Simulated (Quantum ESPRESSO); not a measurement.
Worked example: self-consistent single point of CsI (P1, 2 atoms in the cell) in Quantum ESPRESSO

Level of theory: PBE, PseudoDojo standard norm-conserving (PBE) pseudopotentials (plane waves; Quantum ESPRESSO 7.5).

Input as run:

```fortran
&CONTROL
 calculation = 'scf'
 prefix = 'CsI'
 outdir = './tmp/'
 pseudo_dir = './'
 verbosity = 'high'
 tprnfor = .true.
 tstress = .true.
/
&SYSTEM
 ibrav = 0
 nat = 2
 ntyp = 2
 ecutwfc = 70
 occupations = 'fixed'
 nbnd = 14
/
&ELECTRONS
 conv_thr = 1.0d-10
 mixing_beta = 0.3
/
ATOMIC_SPECIES
Cs   132.9055  Cs.upf
I    126.9045  I.upf
CELL_PARAMETERS {angstrom}
   4.6652100000     0.0000000000     0.0000000000
   0.0000000000     4.6652100000     0.0000000000
   0.0000000000     0.0000000000     4.6652100000
ATOMIC_POSITIONS {angstrom}
Cs   -0.0129226317    0.0135524351    0.0111405215
I     2.3455276317    2.3190525649    2.3214644785
K_POINTS {automatic}
5 5 5  0 0 0
```

The program printed (abridged):

```
     G-vector sticks info
     --------------------
     sticks:   dense  smooth     PW     G-vecs:    dense   smooth      PW
     Sum        1741    1741    489                54339    54339    8121

     bravais-lattice index     =            0
     lattice parameter (alat)  =       8.8160  a.u.
     unit-cell volume          =     685.1887 (a.u.)^3
     number of atoms/cell      =            2
     number of atomic types    =            2
     number of electrons       =        16.00
     number of Kohn-Sham states=           14
     kinetic-energy cutoff     =      70.0000  Ry
     charge density cutoff     =     280.0000  Ry
     scf convergence threshold =      1.0E-10
     mixing beta               =       0.3000
     number of iterations used =            8  plain     mixing
     Exchange-correlation= PBE
                           (   1   4   3   4   0   0   0)

     crystal axes: (cart. coord. in units of alat)
               a(1) = (   1.000000   0.000000   0.000000 )
               a(2) = (   0.000000   1.000000   0.000000 )
               a(3) = (   0.000000   0.000000   1.000000 )

     reciprocal axes: (cart. coord. in units 2 pi/alat)
               b(1) = (  1.000000  0.000000  0.000000 )
               b(2) = (  0.000000  1.000000  0.000000 )
               b(3) = (  0.000000  0.000000  1.000000 )

     ./Cs.upf
     Pseudo is Norm-conserving + core correction, Zval =  9.0
     Using radial grid of 2414 points,  8 beta functions with:

     ./I.upf
     Pseudo is Norm-conserving + core correction, Zval =  7.0
     Using radial grid of 1188 points,  8 beta functions with:

     atomic species   valence    mass     pseudopotential
     Cs                9.00   132.90550     Cs( 1.00)
     I                 7.00   126.90450     I ( 1.00)

     No symmetry found

   Cartesian axes

     site n.     atom                  positions (alat units)
         1        Cs     tau(   1) = (  -0.0027700   0.0029050   0.0023880  )
         2        I      tau(   2) = (   0.5027700   0.4970950   0.4976120  )

   Crystallographic axes

     site n.     atom                  positions (cryst. coord.)
         1        Cs     tau(   1) = ( -0.0027700  0.0029050  0.0023880  )
         2        I      tau(   2) = (  0.5027700  0.4970950  0.4976120  )

     number of k points=    63
                       cart. coord. in units 2pi/alat
        k(    1) = (   0.0000000   0.0000000   0.0000000), wk =   0.0160000
        k(    2) = (   0.0000000   0.0000000   0.2000000), wk =   0.0320000
        k(    3) = (   0.0000000   0.0000000   0.4000000), wk =   0.0320000
   [... 60 lines left out ...]

     Dense  grid:    54339 G-vectors     FFT dimensions: (  48,  48,  48)

     Initial potential from superposition of free atoms

     starting charge      15.9618, renormalised to      16.0000

     Self-consistent Calculation

     iteration #  1     ecut=    70.00 Ry     beta= 0.30
     Davidson diagonalization with overlap

---- Real-time Memory Report at c_bands before calling an iterative solver
           156 MiB given to the printing process from OS
           125 MiB allocation reported by mallinfo(arena+hblkhd)
------------------
     ethr =  1.00E-02,  avg # of iterations =  5.6

     Threshold (ethr) on eigenvalues was too large:
     Diagonalizing with lowered threshold

     Davidson diagonalization with overlap

---- Real-time Memory Report at c_bands before calling an iterative solver
           164 MiB given to the printing process from OS
           126 MiB allocation reported by mallinfo(arena+hblkhd)
------------------
     ethr =  2.10E-04,  avg # of iterations =  5.5

     total energy              =     -72.85443490 Ry
     estimated scf accuracy    <       0.03313056 Ry

     iteration #  2     ecut=    70.00 Ry     beta= 0.30
     Davidson diagonalization with overlap

---- Real-time Memory Report at c_bands before calling an iterative solver
           174 MiB given to the printing process from OS
           143 MiB allocation reported by mallinfo(arena+hblkhd)
------------------
     ethr =  2.07E-04,  avg # of iterations =  1.6

     total energy              =     -72.85411538 Ry
     estimated scf accuracy    <       0.00743189 Ry

     iteration #  3     ecut=    70.00 Ry     beta= 0.30
     Davidson diagonalization with overlap

---- Real-time Memory Report at c_bands before calling an iterative solver
           176 MiB given to the printing process from OS
           145 MiB allocation reported by mallinfo(arena+hblkhd)
------------------
     ethr =  4.64E-05,  avg # of iterations =  4.3

     total energy              =     -72.85563395 Ry
     estimated scf accuracy    <       0.00082223 Ry

   [... 5 blocks of this kind left out ...]

     iteration #  9     ecut=    70.00 Ry     beta= 0.30
     Davidson diagonalization with overlap

---- Real-time Memory Report at c_bands before calling an iterative solver
           185 MiB given to the printing process from OS
           155 MiB allocation reported by mallinfo(arena+hblkhd)
------------------
     ethr =  5.21E-11,  avg # of iterations =  4.6

     total energy              =     -72.85580119 Ry
     estimated scf accuracy    <          5.8E-10 Ry

     iteration # 10     ecut=    70.00 Ry     beta= 0.30
     Davidson diagonalization with overlap

---- Real-time Memory Report at c_bands before calling an iterative solver
           186 MiB given to the printing process from OS
           156 MiB allocation reported by mallinfo(arena+hblkhd)
------------------
     ethr =  3.64E-12,  avg # of iterations =  4.3

     End of self-consistent calculation

          k = 0.0000 0.0000 0.0000 (  6763 PWs)   bands (ev):

   -17.8279  -7.9190  -4.5328  -4.5328  -4.5328   2.5482   2.5483   2.5488
     6.3252   6.9250   6.9254  10.2847  10.2861  10.2862

     occupation numbers
     1.0000   1.0000   1.0000   1.0000   1.0000   1.0000   1.0000   1.0000
     0.0000   0.0000   0.0000   0.0000   0.0000   0.0000

          k = 0.0000 0.0000 0.2000 (  6791 PWs)   bands (ev):

   -17.8216  -7.9187  -4.5821  -4.5161  -4.5161   1.9960   2.5113   2.5116
     7.0778   7.1469   7.6659  10.1776  10.1781  10.4468

     occupation numbers
     1.0000   1.0000   1.0000   1.0000   1.0000   1.0000   1.0000   1.0000
     0.0000   0.0000   0.0000   0.0000   0.0000   0.0000

   [... 61 blocks of this kind left out ...]

     highest occupied, lowest unoccupied level (ev):     2.6039    6.3252

!    total energy              =     -72.85580119 Ry
     estimated scf accuracy    <          9.7E-11 Ry

     The total energy is the sum of the following terms:
     one-electron contribution =      -6.39964051 Ry
     hartree contribution      =       8.62601373 Ry
     xc contribution           =     -21.78462283 Ry
     ewald contribution        =     -53.29755158 Ry

     convergence has been achieved in  10 iterations

     Forces acting on atoms (cartesian axes, Ry/au):

     atom    1 type  1   force =     0.00051979   -0.00054499   -0.00044830
     atom    2 type  2   force =    -0.00051979    0.00054499    0.00044830

     Total force =     0.001239     Total SCF correction =     0.000006

          total   stress  (Ry/bohr**3)                   (kbar)     P=       -0.04
  -0.00000027  -0.00000025  -0.00000020           -0.04       -0.04       -0.03
  -0.00000025  -0.00000027   0.00000021           -0.04       -0.04        0.03
  -0.00000020   0.00000021  -0.00000026           -0.03        0.03       -0.04

   JOB DONE.
```

The run converged in 10 iterations.

The starting cell comes from a database of computed structures (which also holds hypothetical and non-ambient phases and stackings), without a prior relaxation at this level. Its atoms were displaced at random from the sites of space group no. 221. Spin-orbit coupling is off.

Cost on one core of a shared machine: roughly 70 s.
